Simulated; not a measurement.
## A computed series for MgSe: response to strain

Consider MgSe in the rock salt structure (space group Fm-3m, No. 225; a = 5.4733 Å). Axes: x, y, z lie along the cube axes.

Strains are applied to the cell and any free atomic positions relax; under biaxial strain the out-of-plane vector relaxes too.

Levels (PAW, earlier PAW set): r2SCAN (500 eV, no spin-orbit coupling); HSE06 (420 eV, no spin-orbit coupling); HSE06+SOC (420 eV, with spin-orbit coupling).

Band gaps by level, all at the geometries relaxed with r2SCAN:

```csv
case,r2SCAN,HSE06,HSE06+SOC
base,2.48 eV,2.66 eV,2.51 eV
"biaxial strain +0.69 %, plane normal [110], relaxed out of plane",2.41 eV,2.58 eV,2.45 eV
isotropic strain +2.22 %,2.37 eV,2.52 eV,2.38 eV
uniaxial strain ε_yy = +5.98 %,2.16 eV,2.31 eV,2.22 eV
"strain tensor (xx, yy, zz, yz, xz, xy) = (+1.26, −0.30, −1.86, +0.92, +0.06, +0.34) %",2.34 eV,2.50 eV,–
```

A biaxial case was relaxed in a doubled cell and then solved in the primitive one. Single points use the geometry relaxed with r2SCAN. The hybrid gap comes from the SCF mesh plus the semilocal run's edge points and a few special points and is an upper bound. The spin-orbit shifts are approximate. No phonon test of stability was made.
